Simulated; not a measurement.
## Energy of configuration A over configuration B: levels of theory

Subject: the energy of configuration A over configuration B. The value is E(A) − E(B).

A: a supercell of 216 sites of Si (diamond, Fd-3m) with Si off the lattice sites (10 Si at 2.48–2.77 Å); spin state with PBE: run without spin.

B: a supercell of 216 sites of Si (diamond, Fd-3m) with one empty Si site amid 4 Si; two times Si off the lattice sites (4 Si at 2.35–2.49 Å); the closest two of these centres are 1.4 Å apart, the farthest 2.4 Å; spin state with PBE: run without spin.

The program with PAW potentials; structures come from PBE relaxations, nuclei static, no net charge. The program runs with its default PAW set. Other levels take these structures. The lattices are those relaxed with PBE, so at other levels the solids can be strained, which adds to the spread. Larger cells are relaxed from a start prepared with the learned potential CHGNet till forces fall under 0.03 eV/Å, which some starts already meet. A dispersion term (D3(BJ), or D4 for r2SCAN) was computed beside these levels and is taken off wherever the name lacks it. The PAW files were made for PBE and serve at the other functionals too. Space groups of crystals are read within 0.01 Å. Cell A has symmetry P-43m within 0.02 Å and got no random move, so less symmetric positions, which may lie lower, weren't tried. Cell B has symmetry Cmm2 within 0.02 Å and got no random move, so less symmetric positions, which may lie lower, weren't tried.

```csv
Level,value (eV)
PBE,0.33
PBE+D3(BJ),0.33
LDA,0.28
PBEsol,0.25
RPBE,0.37
r2SCAN+D4,[?]
```

Task: Fill in the missing entries.

Result: 
- r2SCAN+D4, value (eV): 0.43

The levels shown span 0.18 eV, from PBEsol (0.25) to r2SCAN+D4 (0.43).

Rough cost of one single point on cell B, against PBEsol's on the same shared machine and with each level's own mesh and cutoff: r2SCAN within a factor of 2.
